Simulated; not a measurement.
Reference: V2AlC (P6_3/mmc), PBEsol, DFPT electron-phonon coupling, linearised Boltzmann equation (plane waves, PAW, scalar-relativistic); geometry: relaxed with this functional, without spin-orbit coupling.

```cif
data_C2Al2V4
_chemical_formula_sum 'Al2 V4 C2'
_space_group_name_H-M_alt 'P 1'
_space_group_IT_number 1
_cell_length_a 2.87823
_cell_length_b 2.87823
_cell_length_c 13.02248
_cell_angle_alpha 90.000
_cell_angle_beta 90.000
_cell_angle_gamma 120.000
loop_
_space_group_symop_operation_xyz
  'x, y, z'
loop_
_atom_site_label
_atom_site_type_symbol
_atom_site_fract_x
_atom_site_fract_y
_atom_site_fract_z
_atom_site_occupancy
Al1 Al 0.33333 0.66667 0.25000 1
Al2 Al 0.66667 0.33333 0.75000 1
V1 V 0.33333 0.66667 0.58523 1
V2 V 0.66667 0.33333 0.41477 1
V3 V 0.66667 0.33333 0.08523 1
V4 V 0.33333 0.66667 0.91477 1
C1 C 0.00000 0.00000 0.00000 1
C2 C 0.00000 0.00000 0.50000 1
```

* **resistivity at 300 K**: 25 μΩ·cm
* **mean free path at 300 K**: 8.1 nm

Replace V by Cr on the same sites and relax. What happens?

Cr$_{2}$AlC (P6_3/mmc): volume per atom 11.7 to 10.8 Å³; resistivity at 300 K falls (25 μΩ·cm to 17.9 μΩ·cm); mean free path at 300 K stays about the same (8.1 nm to 7.3 nm).

Moves up to 12 % count as about the same. Metals; harmonic phonons alone scatter; means over directions. The mean free path is weighted by the current that each state carries. Halving the electron mesh moves these values by up to 8 %; q meshes are mostly untested. Spin-orbit coupling is left out.

Computed structure with no diffraction record at hand here (it may be known, metastable or hypothetical): Cr2AlC (P6_3/mmc), V2AlC (P6_3/mmc). Treated as nonmagnetic (a ferromagnetic start lost its moment, other orders weren't tried): Cr2AlC (P6_3/mmc), V2AlC (P6_3/mmc).
